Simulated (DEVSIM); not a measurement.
System: Ni/Ta2O5/p-Si capacitor, at 300 K.

Layer 1 from the left is Ta2O5, thickness (nm) 2.90. Layer 2 from the left is Si, thickness (nm) 10000, Na (cm⁻³) 3.3e15.

Metal gate on the left, work function 5.1 eV. Fixed charge at the semiconductor interface 1.3e11 cm⁻² (in units of +e); interface traps 1.3e11 cm⁻² eV⁻¹, uniform in energy, neutral level at 0.5 of the gap above the valence band.

The device is made up for the run: typed textbook-type constants, with dimensions and the other settings drawn at random. Values at 300 K.

Ta2O5: gap (eV) 4.4, affinity (eV) 3.3, permittivity 24. Si: gap (eV) 1.124, affinity (eV) 4.05, permittivity 11.7, Nc (cm⁻³) 2.86e19, Nv (cm⁻³) 3.1e19.

Model (solved in DEVSIM): 1D Poisson equation in equilibrium, Boltzmann statistics, complete ionisation; no quantum confinement or tunnelling. Metal contacts follow the ideal Schottky-Mott rule: no Fermi-level pinning, no interface dipoles.

Q: What does the simulation give for the threshold voltage (band bending 2φF), the minimum of the low-frequency capacitance?

A: threshold voltage (band bending 2φF) 0.82 V; minimum of the low-frequency capacitance 0.0440 μF/cm².
